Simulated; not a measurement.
# What holes 7.0×10^21 cm⁻³ does to ZrO2

The reference is ZrO$_{2}$ in the fluorite structure (space group Fm-3m, No. 225; a = 5.1159 Å).

Modification: hole doping at 7.0×10^21 cm⁻³ (0.234 per cell), with a uniform compensating background at fixed cell and a 300 K Fermi–Dirac width.

Method: DFT with PBE, PAW potentials and a 420 eV plane-wave cutoff, without spin polarisation or spin-orbit coupling, earlier PAW set. Settings: 20×20×20 k-points, 0.0259 eV Fermi–Dirac smearing.

The gap between the host's bands increases by 0.26 eV to 3.58 eV and the gap character remains indirect, X → Γ. The valley order stays the same, while the valley energies (the lowest conduction-band minima on the path, energy above the VBM, named in the base's zone) change from Γ 3.32 eV; X along ⟨100⟩ 3.75 eV; a point along ⟨110⟩, about 0.8 Å⁻¹ from Γ 3.76 eV; L along ⟨111⟩ 3.94 eV to Γ 3.58 eV; X along ⟨100⟩ 3.98 eV; a point along ⟨110⟩, about 0.8 Å⁻¹ from Γ 4.01 eV; L along ⟨111⟩ 4.19 eV and the Fermi level relative to the doped band's edge (positive inside the band; to 0.05 eV) comes out as +0.40 eV.

Final structure:

```
ZrO2
1.0
    0.00000     2.55794     2.55794
    2.55794     0.00000     2.55794
    2.55794     2.55794     0.00000
Zr O
1 2
Direct
  0.00000   0.00000   0.00000
  0.25000   0.25000   0.25000
  0.75000   0.75000   0.75000
```
Cell charge +0.234314.

Carriers are added with a uniform compensating background; total energy and stress of such cells depend on the potential's zero and are not compared; many-body gap narrowing is missing at this level. Whether these cells are dynamically stable was not tested. This is not the structure that ZrO2 has at room temperature and ambient pressure.
